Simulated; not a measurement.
## Input and output of a self-consistent single point for a (110) slab of Zn (cut from a parent of space group no. 194; 16 atoms in the cell)

Method: PBE, PAW files (plane waves).

Input as run:

Input:
```yaml
# Zn
crystal:
  lattice:
    - [4.88044900, 0.00000000, 0.00000000]
    - [0.00000000, 9.06606100, 0.00000000]
    - [0.00000000, 0.00000000, 14.18470000]
  atoms:
    - { symbol: Zn, position: [0.93333300, 0.00000000, 0.35249200] }
    - { symbol: Zn, position: [0.93333300, 0.50000000, 0.35249200] }
    - { symbol: Zn, position: [0.26666700, 0.75000000, 0.35249200] }
    - { symbol: Zn, position: [0.60000000, 0.25000000, 0.35249200] }
    - { symbol: Zn, position: [0.43333300, 0.00000000, 0.45083100] }
    - { symbol: Zn, position: [0.43333300, 0.50000000, 0.45083100] }
    - { symbol: Zn, position: [0.76666700, 0.75000000, 0.45083100] }
    - { symbol: Zn, position: [0.10000000, 0.25000000, 0.45083100] }
    - { symbol: Zn, position: [0.93333300, 0.00000000, 0.54916900] }
    - { symbol: Zn, position: [0.93333300, 0.50000000, 0.54916900] }
    - { symbol: Zn, position: [0.26666700, 0.75000000, 0.54916900] }
    - { symbol: Zn, position: [0.60000000, 0.25000000, 0.54916900] }
    - { symbol: Zn, position: [0.43333300, 0.00000000, 0.64750800] }
    - { symbol: Zn, position: [0.43333300, 0.50000000, 0.64750800] }
    - { symbol: Zn, position: [0.76666700, 0.75000000, 0.64750800] }
    - { symbol: Zn, position: [0.10000000, 0.25000000, 0.64750800] }
basis:
  ecutwfc: 30.9 Ry
kpoints:
  mp_grid: { grid: [7, 4, 1] }
hamiltonian:
  xc: pbe
  pseudopotentials: { paw: { folder: ./paw }, kind: paw }
efield:
  axis: 3
  dipole_correction: true
scf:
  occupations: { method: cold, width: 0.0037 Ry }
output:
  forces: true
  eigenvalues: true
```

Log, with long lists cut:

```
WARN the atoms were moved onto the symmetric positions of the space group found under crystal.symmetry.tolerance 1.0e-5 (fractional …
WARN dft: RAYON_NUM_THREADS=1 ignored (pool sized by the plan → 1); use --threads N
Pseudopotentials: kind: paw
Pseudopotential: Zn, paw, valence charge 12
Crystal: 16 atoms, lattice volume = 627.623 Å³
Basis set: ecut = 420.4159175005146 eV, 12269 PW (Γ), exchange–correlation on 72×128×192 points (8 copies of the dense FFT grid, shifted against one another)
Bands: 116, of which v1, the nominal top of the filled ones, is band 96 counted from 1 (95 counted from 0)
Symmetry: 4 space group operations
k-points: 12 of 28
Initial density: superposition of atomic densities (neutral atoms: chi_scale 0, normalization atom)
Initial wavefunctions: pseudopotential atomic-orbital guess
Eigensolver: davidson
Functional: x = pbe(κ = 0.804, μ = 0.2195149727645171), c = pbe(β = 0.06672455060314922)
iter 1 solved again at ethr=2.35e-3 eV; its pass at ethr=3.10e-3 eV (dr2=4.50e0 eV) is discarded
SCF iter   1: F=—  HF=-53100.916381 eV  |F-HF|=—  |Δ(HF+E_count)|=         —  Δρ=2.71e-2  dr2=4.64e0  ethr=2.35e-3  p=0.000 e·Å  D=4.64e-14 V/Å  ΔV_dip=-0.00 eV  dr2_dipole=4.14e-12  V_vac-E_F(+/−)=4.13/4.13 eV  ⟨swp⟩=2.2  Hψ=10156  notcnv=0
all-band conjugate gradients solve this SCF's bands
efield: sawtooth ramp at fractional position 0.9500 (placed from the atoms, in the widest stretch of the axis that holds none …
preconditioner: auto → LDOS
SCF iter   2: F=—  HF=-53102.919560 eV  |F-HF|=—  |Δ(HF+E_count)|=    2.00e0  S|Δr|=    0.00e0  Δρ=4.99e-2  dr2=7.68e0  ethr=2.35e-3  p=0.000 e·Å  D=8.20e-7 V/Å  ΔV_dip=-0.00 eV  dr2_dipole=4.58e-11  V_vac-E_F(+/−)=4.06/4.06 eV  ⟨swp⟩=4.3  Hψ=3092  [...]
   [... lines left out ...]
SCF iter  11: F=-53099.721493 eV  HF=-53099.721493 eV  |F-HF|=3.89e-8  |Δ(HF+E_count)|=   2.87e-7  S|Δr|=    0.00e0  Δρ=2.48e-6  dr2=7.32e-8  ethr=5.21e-11  p=-0.000 e·Å  D=-2.45e-9 V/Å  ΔV_dip=0.00 eV  dr2_dipole=1.63e-14  V_vac-E_F(+/−)=3.98/3.99 [...]
WARN: efield: at this solve's end the planar-averaged density reaches 1.80e-4 e/Å³ inside the ramp window [0.8795, 0.1205] (bound 1e-5 e/Å³) …
SCF 1 converged in 11 iterations: F = -53099.721493 eV  dr2 = 7.32e-8
SCF converged after 11 iterations
Stability not checked (fill_not_monotonic)
Free energy (F): -53099.721493 eV
Harris-Foulkes:  -53099.721493 eV  (|F-HF|=3.89e-8)
Internal energy: -53099.722390 eV  (E = F + TS)
E sigma→0 (E₀):  -53099.721792 eV
Entropy (-TS):   0.000896 eV (0.056 meV/atom)
Fermi energy:    1.817507 eV
Dipole field:    D = -0.000000 V/Å  (p = -0.000000 e·Å, saw-weighted, corrected)
Work function:   Φ+ = withheld (plateau slope 1.5e-2 eV/Å)   Φ− = withheld (plateau slope 1.2e-2 eV/Å)
Levels:          The Fermi level and band energies are counted from a zero that moves with the ramp; work functions are not
Vacuum region:   at the solve's end the planar-averaged density reaches 1.80e-4 e/Å³ inside the ramp window [0.8795, 0.1205] (bound 1e-5 e/Å³)
--- Per-component energies (eV) ---
  E_band       = -912.966220
  E_kinetic    = 2332.725776
  E_local      = -95832.817838  (includes V_loc(G=0)·N_el)
  E_nonlocal   = 13082.904044
  E_hartree    = 43488.245080
  E_xc         = -1241.335475
  E_vxc        = -797.398089  (∫ρ·V_xc dr)
  E_paw        = -30336.648496  (= ΣΔE_a)
  E_vpaw       = -6674.854013  (= ΣTr[D̂ρ^β])
  E_aug_tail   = -0.003898  (compensation charges beyond the density's cutoff)
  E_efield     = 0.000000  (sawtooth field / dipole correction)
  E_vefield    = 0.000000  (∫n·V_field dr)
  E_ewald      = 15407.208418
  E_smearing   = 0.000896  (= −TS)
  E_closure    = 0.000000  (closes the sum)
  Σ components = -53099.721493   (vs F -53099.721493, Δ=0.00e0)
--- Forces (eV/Å), atoms counted from 1 ---
  atom   1  Zn     0.00000000    -0.00000000     0.24735221
  atom   2  Zn     0.00000000     0.00000000     0.24735221
  atom   3  Zn    -0.19833131     0.00000000     0.23180527
  atom   4  Zn     0.19833131     0.00000000     0.23180527
  atom   5  Zn     0.00000000     0.00000000    -0.42380453
   [... lines left out ...]
  atom  12  Zn     0.29857604     0.00000000     0.37228731
  atom  13  Zn     0.00000000     0.00000000    -0.24735226
  atom  14  Zn     0.00000000    -0.00000000    -0.24735226
  atom  15  Zn    -0.19833132     0.00000000    -0.23180532
  atom  16  Zn     0.19833132     0.00000000    -0.23180532
  max |Σ_I F_I| component: 1.14e-7 eV/Å
--- Band table (eV; the first three rows and the last of 12) ---
  k-point 0: bands = ["-7.3985", "-6.1048", "-6.0874", "-6.0862", "-6.0809", "-6.0747", "-6.0666", "-5.8938", "-5.8862", "-5.8770", "-5.8589", "-5.8429", "-5.8239", "-5.8209", "-5.8140", "-5.7730", "-5.7393", "-5.7306", "-5.7134", "-5.7103", [...]
  k-point 1: bands = ["-7.2859", "-6.4853", "-6.0822", "-6.0668", "-6.0642", "-6.0510", "-5.9886", "-5.9427", "-5.9169", "-5.9137", "-5.8678", "-5.8322", "-5.8169", "-5.8164", "-5.8047", "-5.7635", "-5.7505", "-5.7239", "-5.7153", "-5.6818", [...]
  k-point 2: bands = ["-6.9605", "-6.9605", "-6.0307", "-6.0307", "-6.0289", "-6.0289", "-6.0051", "-6.0051", "-5.9766", "-5.9766", "-5.8499", "-5.8499", "-5.8071", "-5.8071", "-5.7847", "-5.7847", "-5.7498", "-5.7498", "-5.6709", "-5.6709", [...]
  k-point 11: bands = ["-6.2493", "-6.2493", "-6.1000", "-6.1000", "-6.0214", "-6.0214", "-6.0119", "-6.0119", "-5.9786", "-5.9786", "-5.9704", "-5.9704", "-5.8269", "-5.8269", "-5.7755", "-5.7755", "-5.7208", "-5.7208", "-5.7003", "-5.7003", [...]
```

The run converged in 11 iterations.

The starting cell was generated: these elements placed on a structure prototype, without a prior relaxation; it need not be a known phase or ordering of this composition. The slab is cut from that crystal, and its faces are unrelaxed. Its lattice was rescaled in the plane by a random factor within 2.5 % of one.

Cost on one core of a shared machine: roughly 50 s.
